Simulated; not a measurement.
Level of theory: PBEsol-D3(BJ), no spin-orbit coupling, earlier PAW set.

One of the cells below gave these results:

- Band gap = 0.52 eV
- Gap character = indirect, Γ → K–Γ (44 % along)
- Hole mass = 1.1 mₑ along c, 0.50 mₑ across (at Γ)

Cell A:

```yaml
crystal:
  lattice:
    - [3.22614, 0.00000, 0.00000]
    - [-1.61307, 2.79392, 0.00000]
    - [0.00000, 0.00000, 10.50463]
  atoms:
    - { symbol: Ge, position: [0.33333, 0.66667, 0.25000] }
    - { symbol: Ge, position: [0.66667, 0.33333, 0.75000] }
    - { symbol: P, position: [0.33333, 0.66667, 0.56651] }
    - { symbol: P, position: [0.66667, 0.33333, 0.06651] }
    - { symbol: P, position: [0.66667, 0.33333, 0.43349] }
    - { symbol: P, position: [0.33333, 0.66667, 0.93349] }
```

Cell B:

```yaml
crystal:
  lattice:
    - [3.10907, 0.00000, 0.00000]
    - [-1.55453, 2.69253, 0.00000]
    - [0.00000, 0.00000, 11.70717]
  atoms:
    - { symbol: Mo, position: [0.33333, 0.66667, 0.25000] }
    - { symbol: Mo, position: [0.66667, 0.33333, 0.75000] }
    - { symbol: S, position: [0.33333, 0.66667, 0.61647] }
    - { symbol: S, position: [0.66667, 0.33333, 0.11647] }
    - { symbol: S, position: [0.66667, 0.33333, 0.38353] }
    - { symbol: S, position: [0.33333, 0.66667, 0.88353] }
```

Cell C:

```yaml
crystal:
  lattice:
    - [3.58822, 0.00000, 0.00000]
    - [-1.79411, 3.10749, 0.00000]
    - [0.00000, 0.00000, 10.88305]
  atoms:
    - { symbol: Ge, position: [0.33333, 0.66667, 0.25000] }
    - { symbol: Ge, position: [0.66667, 0.33333, 0.75000] }
    - { symbol: Se, position: [0.33333, 0.66667, 0.59881] }
    - { symbol: Se, position: [0.66667, 0.33333, 0.09881] }
    - { symbol: Se, position: [0.66667, 0.33333, 0.40119] }
    - { symbol: Se, position: [0.33333, 0.66667, 0.90119] }
```

### Question
Which cell is it?

### Answer
Cell B, which is GeS₂ in the 2H-MoS2 type structure (space group P6_3/mmc, No. 194; a hypothetical phase, not in the database extracts checked; layered, stacked along the Cartesian z axis) after the change Ge → Mo. The others: cell A has band gap zero; cell C has band gap zero.

Masses are band curvatures over ±0.01 Å⁻¹ around the edge. No phonon test of stability was made. As relaxed here, GeSe2 and GeP2 are hypothetical phases, not in the database extracts checked. All final runs are without spin polarisation. MoS2 shrank in the plane and stretched along c on relaxing, but kept its space group: cell B is 2H-MoS2 itself, a real compound.
